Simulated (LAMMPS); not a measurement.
An MD run on a melt made from CdTe (zinc blende), 216 atoms, at 740 K and 0 GPa, brought to that temperature within a few picoseconds.

Level of theory: classical MD, pair style bop, file CdZnTe_v2.bop.table, run in LAMMPS.

### Question
Estimate the first peak of g(r), Cd-Te, the coordination number of Te by Te, the state found, the coordination number of Te by Cd for this model.

### Answer
first peak of g(r), Cd-Te: 2.90 Å, height 6.1; coordination number of Te by Te: 1.13 (counted to 3.54 Å); state found: slow or partial motion within 30 ps, no clear phase; coordination number of Te by Cd: 3.56 (counted to 3.46 Å).

Caution: enthalpy drifts during the constant-pressure average: a transition or slow ageing; fluctuation values are void.
